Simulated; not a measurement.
```yaml
crystal:
  lattice:
    - [4.46150, 0.00000, 0.00000]
    - [0.00000, 4.46150, 0.00000]
    - [0.00000, 0.00000, 4.46150]
  atoms:
    - { symbol: Cs, position: [0.00000, 0.00000, 0.00000] }
    - { symbol: Cd, position: [0.50000, 0.50000, 0.50000] }
    - { symbol: F, position: [0.00000, 0.50000, 0.50000] }
    - { symbol: F, position: [0.50000, 0.50000, 0.00000] }
    - { symbol: F, position: [0.50000, 0.00000, 0.50000] }
```

The cell was generated from a structure type, relaxed within its symmetry, and need not be the phase found at ambient conditions. The cell is fixed at its relaxed static size. Melting and transitions to other phases are not modelled.

Problem. Is this phase dynamically stable in the harmonic approximation, and at 300, 600 K by the stochastic self-consistent harmonic approximation in a 2×2×2 supercell, DFT at the PBEsol level? Give the softest mode in each case.

Solution. Harmonic: softest mode 56 cm⁻¹ at q = (0.00, 0.00, 0.50), so stable at the wave vectors of the supercell. 300 K: stable, softest second derivative of the free energy 58 cm⁻¹ (error under 1) at q = (0.00, 0.00, 0.50), at 0.9 GPa in this cell. 600 K: stable, softest second derivative of the free energy 59 cm⁻¹ (error under 1) at q = (0.00, 0.00, 0.50), at 1.7 GPa in this cell. The verdict is statistical, holds for these wave vectors and this fixed cell alone, and errs towards stability where frames are few. Wave vectors are fractions of the primitive cell's reciprocal vectors.
